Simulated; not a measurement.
# How the chemistry of the join moves the hole barrier: C54 TiSi2 (1 0 0) on silicon (0 0 1)

Periodic stacks without vacuum, C54 TiSi2 (1 0 0) on silicon (0 0 1), where a is the shortest axis of the silicide (the plane is (0 1 0) in the usual setting, with b shortest); both interfaces of a cell carry the change, in one in-plane cell and from one registry, and each cell is one relaxation from one start. Barriers are from the Fermi level to the substrate's bulk edges by the potential line-up, at PBE, whose gaps run too small. 2 further cells gave no line-up that passed the checks and are left out.

Plane-wave PAW runs of the program, PBE at 420 eV, without spin–orbit coupling or a Hubbard term. The relaxations are without spin polarisation. The cells are models built for this series, cut from the relaxed bulk crystals, with the silicide then stretched in the plane by 1.0% and 4.6% to fit silicon; they are not measured interface structures, and the barriers are those of the strained film.

| interface | hole barrier (eV) | electron barrier (eV) | shift of the hole barrier (eV) | Pauling electronegativity of the guest |
|---|---|---|---|---|
| as cut | 0.22 | 0.39 | 0 | – |
| 2 Te added to 5 surface sites at each interface | 0.04 | 0.57 | -0.18 | 2.10 |
| B on 5 of 5 substrate sites at each interface | 0.09 | 0.52 | -0.13 | 2.04 |
| B on 2 of 5 substrate sites at each interface | 0.16 | 0.45 | -0.06 | 2.04 |
| Ga on 2 of 5 substrate sites at each interface | 0.24 | 0.36 | +0.02 | 1.81 |
| 2 S added to 5 surface sites at each interface | 0.26 | 0.34 | +0.04 | 2.58 |
| As on 2 of 5 substrate sites at each interface | 0.39 | 0.22 | +0.17 | 2.18 |
| P on 2 of 5 substrate sites at each interface | 0.40 | 0.21 | +0.18 | 2.19 |

Shifts are against the cell as cut, whose hole barrier is 0.22 eV. They span -0.18 to +0.18 eV: 2 changes lower it by 0.1 eV or more, 2 raise it as much, and 3 leave it within 0.1 eV.
